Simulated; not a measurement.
Point defect B on the Si site + 1 H in silicon

Calculation: PBE, PAW (plane waves to 420 eV). Cell: 64 sites, 2×2×2; final energies on a 2×2×2 shifted mesh. Sites at the start: the Si site; H antibonding at the dopant. In both charge states H relaxed from there to the bond centre between B and a Si neighbour (neutral cell: B–H 1.34 Å, Si–H 1.64 Å), so the results below are for bond-centred H. Charged cells carry a point-charge image correction with potential alignment at far atoms. Dielectric constants: PBE linear response of the host. Host gap at this level: 0.61 eV. These values are not converged in cell size to better than tenths of an eV. The semilocal functional narrows the gap, so deep levels can fall outside it. Spin–orbit coupling is left out. Each state is the lowest found from its start.

Formation energies E_f are given with the Fermi level at the valence-band maximum. Chemical conditions: host crystal and elements as references (Δμ(Si) = 0.00 eV, Δμ(B) = 0.00 eV, Δμ(H) = 0.00 eV; B taken from its element, since no compound that bounds it was computed at this level; H taken from its element, since no compound that bounds it was computed at this level; only phases computed here count, gases as isolated molecules at 0 K). Reference phases: B: alpha boron, H: H2 molecule in a box, Si: silicon.

```json
[
 {"charge": "+1†", "moment (μB)": "quenched", "point group": "–", "largest move off a lattice site (Å)": "0.32", "image correction with alignment (eV)": "0.00", "E_f, host crystal and elements as references (eV)": "–"},
 {"charge": "0", "moment (μB)": "not spin-polarised", "point group": "C3v", "largest move off a lattice site (Å)": "0.33", "image correction with alignment (eV)": "0.00", "E_f, host crystal and elements as references (eV)": "1.17"}
]
```

† Not settled in this cell, so no level is given: charge +1: a level filled in part, carriers not clearly localised, level within 0.1 eV of a band edge or past it.

Point groups are those of the whole cell at tolerances of 0.03 and 0.1 Å ("near" where only the looser one holds); none is given for unsettled states.

Starting moments that weren't kept: charge +1 began with 1 μB and ended with 0.0.

No other site or start that was run ended lower by more than 0.1 eV.
